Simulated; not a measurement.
We look at the energy of configuration A over configuration B. The value is E(A) − E(B).

Cell A: a slab of Au (fcc, Fm-3m) cut along (111), 38 atoms, hexagonal cell of 8.70 Å (65.6 Å²), symmetry P3m1 within 0.02 Å, 11.3 Å thick under 16 Å of vacuum, in-plane vectors held at the crystal's; planes from bottom to top: Au9 × 4 | N | O, its two faces unlike (dipole correction applied); added, foreign or displaced atoms, above the top plane: NO with no bond to the solid, its nearest contact N···Au 3.07 Å; spin state with PBE: parallel moments, net moment 0.9 μB a cell, k-point mesh 5×5×1.
```xyz
38
Lattice="8.7032 0.0000 0.0000 4.3516 7.5372 0.0000 0.0000 0.0000 27.2793" Properties=species:S:1:pos:R:3 pbc="T T T"
Au    -0.0004     0.0007     7.9776
Au     2.9015     0.0007     7.9776
Au     5.8022     0.0000     7.9783
Au     1.4505     2.5124     7.9787
Au     4.3512     2.5117     7.9776
Au     7.2531     2.5117     7.9776
Au     2.9003     5.0248     7.9776
Au     5.8022     5.0248     7.9783
Au     8.7040     5.0248     7.9776
Au     1.4505     0.8373    10.3726
Au     4.3518     0.8374    10.3741
Au     7.2525     0.8374    10.3741
Au     2.9013     3.3500    10.3726
Au     5.8022     3.3495    10.3716
Au     8.7031     3.3500    10.3726
Au     4.3513     5.8625    10.3716
Au     7.2530     5.8625    10.3716
Au    10.1538     5.8625    10.3741
Au     8.7036     1.6751    12.7292
Au     2.9007     1.6751    12.7292
Au     5.8022     1.6745    12.7305
Au    10.1538     4.1869    12.7292
Au     4.3492     4.1860    12.7259
Au     7.2551     4.1860    12.7259
Au    11.6040     6.7000    12.7305
Au     5.8022     6.7025    12.7259
Au     8.7036     6.7000    12.7305
Au    -0.0008     0.0015    15.1274
Au     2.9019     0.0015    15.1274
Au     5.8022     0.0000    15.1286
Au     1.4505     2.5124    15.1283
Au     4.3507     2.5109    15.1274
Au     7.2536     2.5109    15.1274
Au     2.8993     5.0247    15.1274
Au     5.8022     5.0248    15.0947
Au     8.7050     5.0247    15.1274
N      5.8022     5.0248    18.1673
O      5.8022     5.0248    19.3176
```

Cell B: a slab of Au (fcc, Fm-3m) cut along (111), 38 atoms, hexagonal cell of 8.70 Å (65.6 Å²), symmetry P3m1 within 0.02 Å, 13.6 Å thick under 17 Å of vacuum, in-plane vectors held at the crystal's; planes from bottom to top: Au9 × 4 | N | O, its two faces unlike (dipole correction applied); added, foreign or displaced atoms, above the top plane: NO with no bond to the solid, its nearest contact N···Au 5.31 Å; spin state with PBE: parallel moments, net moment 1.0 μB a cell, k-point mesh 5×5×1.
```xyz
38
Lattice="8.7032 0.0000 0.0000 4.3516 7.5372 0.0000 0.0000 0.0000 30.2960" Properties=species:S:1:pos:R:3 pbc="T T T"
Au     0.0000     0.0000     8.0168
Au     2.9011     0.0000     8.0168
Au     5.8022     0.0000     8.0166
Au     1.4505     2.5124     8.0170
Au     4.3516     2.5124     8.0168
Au     7.2527     2.5124     8.0168
Au     2.9011     5.0248     8.0168
Au     5.8022     5.0248     8.0169
Au     8.7032     5.0248     8.0168
Au     1.4505     0.8374    10.4125
Au     4.3517     0.8374    10.4124
Au     7.2527     0.8374    10.4124
Au     2.9012     3.3499    10.4125
Au     5.8022     3.3500    10.4127
Au     8.7031     3.3499    10.4125
Au     4.3517     5.8622    10.4127
Au     7.2526     5.8622    10.4127
Au    10.1538     5.8623    10.4124
Au     8.7032     1.6749    12.7668
Au     2.9011     1.6749    12.7668
Au     5.8022     1.6749    12.7670
Au    10.1538     4.1873    12.7668
Au     4.3517     4.1874    12.7675
Au     7.2527     4.1874    12.7675
Au    11.6043     6.6998    12.7670
Au     5.8022     6.6997    12.7675
Au     8.7032     6.6998    12.7670
Au     0.0000     0.0000    15.1635
Au     2.9011     0.0000    15.1635
Au     5.8022     0.0000    15.1633
Au     1.4505     2.5124    15.1634
Au     4.3516     2.5124    15.1635
Au     7.2527     2.5124    15.1635
Au     2.9010     5.0248    15.1635
Au     5.8022     5.0248    15.1642
Au     8.7033     5.0248    15.1635
N      5.8022     5.0248    20.4772
O      5.8022     5.0248    21.6296
```

Computed with an electronic-structure code (plane waves, PAW), its PAW set soft_1, cutoff 420 eV, 500 eV for r2SCAN. The structures are at rest with PBE+D3(BJ), within the held lattices; other levels are single points on them. Neutral cells; Fermi-Dirac smearing of at most 0.10 eV in the solids, energies taken to zero width. The lattices are those relaxed with PBE+D3(BJ), so at other levels the solids can be strained, which adds to the spread. Larger cells are relaxed from a start prepared with the learned potential CHGNet, on a coarser mesh till forces fall under 0.03 eV/Å, which some starts already meet. A dispersion term (D3(BJ), or D4 for r2SCAN) was computed beside these levels and is taken off wherever the name lacks it. Space groups of crystals are read within 0.01 Å. Static lattices, no vibrational contributions. The structures are those at which the relaxations stopped, not proven lowest. In cell B the NO is nearly free: it stopped 5.31 Å from the surface because the weak pull there is below the force threshold, not because it sits in a minimum of its own. The value is thus close to the energy of bringing upright NO from afar to its place in cell A. Spin-orbit coupling is left out. No search over spin orders was made beyond those shown. No correction for cell size. Small moments in a metal shrink under a smearing of 0.1 eV, so the spin state is less sure. Cell A has symmetry P3m1 within 0.02 Å and got no random move, so less symmetric positions, which may lie lower, weren't tried. Cell B has symmetry P3m1 within 0.02 Å and got no random move, so less symmetric positions, which may lie lower, weren't tried.

Levels: PBE, PBE+D3(BJ), RPBE, r2SCAN, r2SCAN+D4.

### Question
Which lies lower at each level?

### Answer
too close to call: PBE (-0.02); A: PBE+D3(BJ) (-0.14), r2SCAN (-0.08), r2SCAN+D4 (-0.14); B: RPBE (0.06) (values in eV; within 0.05 eV of zero counts as too close to call). The levels shown span 0.20 eV, from PBE+D3(BJ) (-0.14) to RPBE (0.06). They disagree on the sign.

The program is a code for electronic structure.
